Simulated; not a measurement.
A structure of hexagonal WC (1 0 0) on cubic SrTiO3 (0 0 1) (film strained to the substrate, faces as cut) off equilibrium:

```
CELL_PARAMETERS angstrom
      3.93679     0.00000    -0.09506
      0.00000     3.93679     0.01736
     -1.91098     0.76425    25.88862
ATOMIC_POSITIONS crystal
  Sr 0.90984 0.97622 0.11434
  Ti 0.33469 0.47507 0.03833
  O  0.88532 0.49788 0.05172
  O  0.37515 0.00835 0.05130
  O  0.44030 0.48386 0.12834
  Sr 0.04295 0.94675 0.27386
  Ti 0.48496 0.46391 0.19771
  O  0.00294 0.46238 0.20808
  O  0.50678 0.96253 0.20809
  O  0.55426 0.44443 0.28704
  Sr 0.14712 0.91119 0.43298
  Ti 0.59851 0.42828 0.35663
  O  0.10482 0.42622 0.36607
  O  0.60580 0.92633 0.36612
  O  0.65167 0.40918 0.44466
  Ti 0.69192 0.39318 0.51490
  O  0.19681 0.39110 0.52456
  O  0.69458 0.89111 0.52450
  W  0.24512 0.37186 0.60929
  W  0.74471 0.87183 0.60928
  C  0.26660 0.86414 0.64397
  C  0.76698 0.36400 0.64450
  W  0.55945 0.59917 0.71200
  W  0.05968 0.09891 0.71199
  C  0.58185 0.09111 0.74659
  C  0.08194 0.59108 0.74661
  W  0.87684 0.82563 0.81464
  W  0.37721 0.32520 0.81466
  C  0.90088 0.31771 0.84926
  C  0.39948 0.81651 0.84927
  W  0.19874 0.05116 0.91816
  W  0.70036 0.55226 0.91796
  C  0.23721 0.53726 0.95572
  C  0.71977 0.04562 0.94785
```

Method: PBE (plane waves to 420 eV, PAW). Scalar-relativistic, without spin–orbit coupling; the runs are not spin-polarised. Its k-point mesh 8×8×1, Fermi–Dirac width 0.05 eV.

### Question
What forces act on the atoms (eV/Å, in the order given), and what is the pressure?

### Answer
```json
[
 {"atom": "Sr1", "Fx": "0.011", "Fy": "0.040", "Fz": "0.168"},
 {"atom": "Ti2", "Fx": "-0.159", "Fy": "-0.139", "Fz": "0.671"},
 {"atom": "O3", "Fx": "0.059", "Fy": "0.064", "Fz": "-0.297"},
 {"atom": "O4", "Fx": "-0.043", "Fy": "0.079", "Fz": "-0.371"},
 {"atom": "O5", "Fx": "0.003", "Fy": "0.010", "Fz": "0.021"},
 {"atom": "Sr6", "Fx": "-0.011", "Fy": "0.009", "Fz": "-0.063"},
 {"atom": "Ti7", "Fx": "-0.071", "Fy": "-0.009", "Fz": "-0.079"},
 {"atom": "O8", "Fx": "-0.010", "Fy": "0.006", "Fz": "-0.019"},
 {"atom": "O9", "Fx": "-0.033", "Fy": "0.015", "Fz": "-0.036"},
 {"atom": "O10", "Fx": "-0.022", "Fy": "-0.001", "Fz": "0.333"},
 {"atom": "Sr11", "Fx": "-0.028", "Fy": "0.004", "Fz": "-0.393"},
 {"atom": "Ti12", "Fx": "-0.024", "Fy": "0.005", "Fz": "-0.579"},
 {"atom": "O13", "Fx": "-0.006", "Fy": "0.000", "Fz": "0.205"},
 {"atom": "O14", "Fx": "-0.009", "Fy": "0.003", "Fz": "0.202"},
 {"atom": "O15", "Fx": "-0.012", "Fy": "-0.006", "Fz": "0.491"},
 {"atom": "Ti16", "Fx": "0.013", "Fy": "-0.003", "Fz": "-0.139"},
 {"atom": "O17", "Fx": "0.030", "Fy": "-0.004", "Fz": "0.824"},
 {"atom": "O18", "Fx": "-0.001", "Fy": "-0.001", "Fz": "0.829"},
 {"atom": "W19", "Fx": "-0.030", "Fy": "0.000", "Fz": "-0.231"},
 {"atom": "W20", "Fx": "-0.005", "Fy": "0.001", "Fz": "-0.213"},
 {"atom": "C21", "Fx": "0.018", "Fy": "0.005", "Fz": "-0.010"},
 {"atom": "C22", "Fx": "0.056", "Fy": "0.009", "Fz": "0.433"},
 {"atom": "W23", "Fx": "0.147", "Fy": "-0.130", "Fz": "-0.114"},
 {"atom": "W24", "Fx": "-0.089", "Fy": "0.090", "Fz": "-0.099"},
 {"atom": "C25", "Fx": "0.050", "Fy": "0.027", "Fz": "0.306"},
 {"atom": "C26", "Fx": "0.003", "Fy": "-0.036", "Fz": "0.261"},
 {"atom": "W27", "Fx": "0.084", "Fy": "-0.050", "Fz": "-0.106"},
 {"atom": "W28", "Fx": "0.032", "Fy": "0.014", "Fz": "-0.092"},
 {"atom": "C29", "Fx": "0.072", "Fy": "0.017", "Fz": "0.376"},
 {"atom": "C30", "Fx": "0.049", "Fy": "-0.023", "Fz": "0.407"},
 {"atom": "W31", "Fx": "0.024", "Fy": "-0.040", "Fz": "0.586"},
 {"atom": "W32", "Fx": "0.155", "Fy": "0.054", "Fz": "0.578"},
 {"atom": "C33", "Fx": "-0.424", "Fy": "0.130", "Fz": "-2.304"},
 {"atom": "C34", "Fx": "0.170", "Fy": "-0.138", "Fz": "-1.546"}
]
```

Pressure: 2.02 GPa.
